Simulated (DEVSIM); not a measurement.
Device: Schottky contact on p-type In0.49Ga0.51P, at 300 K.

```tsv
layer (left to right)	material	thickness (μm)	Na (cm⁻³)	τn (s)	τp (s)
1	In0.49Ga0.51P	3.80	5.9e15	4.8e-9	4.8e-9
2	In0.49Ga0.51P	30.0	1.4e18	4.8e-9	4.8e-9
```

Left contact: Schottky, work function 4.95 eV, emission velocity 2.8e6 cm/s. Right contact: ohmic. Voltage is applied to the left contact. Recombination: SRH at mid-gap, radiative, Auger. Mobility is constant in doping.

This is a model device: material constants are rounded textbook-type values typed into the input, and sizes, dopings and lifetimes were drawn at random. Values at 300 K.

```csv
parameter,In0.49Ga0.51P
gap (eV),1.89
affinity (eV),4
permittivity,11.8
Nc (cm⁻³),9e17
Nv (cm⁻³),1.3e19
μn (cm²/Vs),1500
μp (cm²/Vs),80
B (cm³/s),1e-10
Cn (cm⁶/s),3e-30
Cp (cm⁶/s),3e-30
```

Model (solved in DEVSIM): 1D drift-diffusion, Boltzmann statistics, complete ionisation; no tunnelling, impact ionisation, image-force lowering or self-heating. Metal contacts follow the ideal Schottky-Mott rule: no Fermi-level pinning, no interface dipoles.

Question: Tabulate band edges, carrier densities and field at -1.15 V on the left contact.

Answer: Energies count from the Fermi level of the right contact; mesh points crowd at the junctions.

```json
[
 {"x (μm)": "0.000", "Ec (eV)": "2.100", "Ev (eV)": "0.210", "n (cm⁻³)": "< 1e2", "p (cm⁻³)": "2.0e14", "field (V/cm)": "5700"},
 {"x (μm)": "0.03712", "Ec (eV)": "2.116", "Ev (eV)": "0.226", "n (cm⁻³)": "< 1e2", "p (cm⁻³)": "1.7e15", "field (V/cm)": "2900"},
 {"x (μm)": "0.1309", "Ec (eV)": "2.124", "Ev (eV)": "0.234", "n (cm⁻³)": "< 1e2", "p (cm⁻³)": "5.0e15", "field (V/cm)": "-450"},
 {"x (μm)": "0.3840", "Ec (eV)": "2.097", "Ev (eV)": "0.207", "n (cm⁻³)": "< 1e2", "p (cm⁻³)": "5.9e15", "field (V/cm)": "-1200"},
 {"x (μm)": "1.400", "Ec (eV)": "1.978", "Ev (eV)": "0.088", "n (cm⁻³)": "< 1e2", "p (cm⁻³)": "5.9e15", "field (V/cm)": "-1200"},
 {"x (μm)": "2.773", "Ec (eV)": "1.817", "Ev (eV)": "-0.074", "n (cm⁻³)": "120", "p (cm⁻³)": "5.9e15", "field (V/cm)": "-1200"},
 {"x (μm)": "3.408", "Ec (eV)": "1.742", "Ev (eV)": "-0.148", "n (cm⁻³)": "1800", "p (cm⁻³)": "5.9e15", "field (V/cm)": "-1200"},
 {"x (μm)": "3.705", "Ec (eV)": "1.721", "Ev (eV)": "-0.169", "n (cm⁻³)": "4000", "p (cm⁻³)": "9.1e15", "field (V/cm)": "1300"},
 {"x (μm)": "3.777", "Ec (eV)": "1.758", "Ev (eV)": "-0.132", "n (cm⁻³)": "940", "p (cm⁻³)": "4.4e16", "field (V/cm)": "14000"},
 {"x (μm)": "3.807", "Ec (eV)": "1.843", "Ev (eV)": "-0.047", "n (cm⁻³)": "< 1e2", "p (cm⁻³)": "1.2e18", "field (V/cm)": "11000"},
 {"x (μm)": "3.858", "Ec (eV)": "1.847", "Ev (eV)": "-0.043", "n (cm⁻³)": "< 1e2", "p (cm⁻³)": "1.4e18", "field (V/cm)": "≈ 0"},
 {"x (μm)": "4.065", "Ec (eV)": "1.847", "Ev (eV)": "-0.043", "n (cm⁻³)": "< 1e2", "p (cm⁻³)": "1.4e18", "field (V/cm)": "≈ 0"},
 {"x (μm)": "4.513", "Ec (eV)": "1.847", "Ev (eV)": "-0.043", "n (cm⁻³)": "< 1e2", "p (cm⁻³)": "1.4e18", "field (V/cm)": "≈ 0"},
 {"x (μm)": "5.659", "Ec (eV)": "1.846", "Ev (eV)": "-0.044", "n (cm⁻³)": "< 1e2", "p (cm⁻³)": "1.4e18", "field (V/cm)": "≈ 0"},
 {"x (μm)": "10.44", "Ec (eV)": "1.844", "Ev (eV)": "-0.046", "n (cm⁻³)": "< 1e2", "p (cm⁻³)": "1.4e18", "field (V/cm)": "≈ 0"},
 {"x (μm)": "20.53", "Ec (eV)": "1.839", "Ev (eV)": "-0.051", "n (cm⁻³)": "< 1e2", "p (cm⁻³)": "1.4e18", "field (V/cm)": "≈ 0"},
 {"x (μm)": "28.62", "Ec (eV)": "1.835", "Ev (eV)": "-0.055", "n (cm⁻³)": "< 1e2", "p (cm⁻³)": "1.4e18", "field (V/cm)": "≈ 0"},
 {"x (μm)": "31.87", "Ec (eV)": "1.833", "Ev (eV)": "-0.057", "n (cm⁻³)": "< 1e2", "p (cm⁻³)": "1.4e18", "field (V/cm)": "≈ 0"},
 {"x (μm)": "33.27", "Ec (eV)": "1.833", "Ev (eV)": "-0.057", "n (cm⁻³)": "< 1e2", "p (cm⁻³)": "1.4e18", "field (V/cm)": "≈ 0"},
 {"x (μm)": "33.61", "Ec (eV)": "1.833", "Ev (eV)": "-0.058", "n (cm⁻³)": "< 1e2", "p (cm⁻³)": "1.4e18", "field (V/cm)": "≈ 0"},
 {"x (μm)": "33.74", "Ec (eV)": "1.832", "Ev (eV)": "-0.058", "n (cm⁻³)": "< 1e2", "p (cm⁻³)": "1.4e18", "field (V/cm)": "≈ 0"},
 {"x (μm)": "33.80", "Ec (eV)": "1.832", "Ev (eV)": "-0.058", "n (cm⁻³)": "< 1e2", "p (cm⁻³)": "1.4e18", "field (V/cm)": "≈ 0"}
]
```
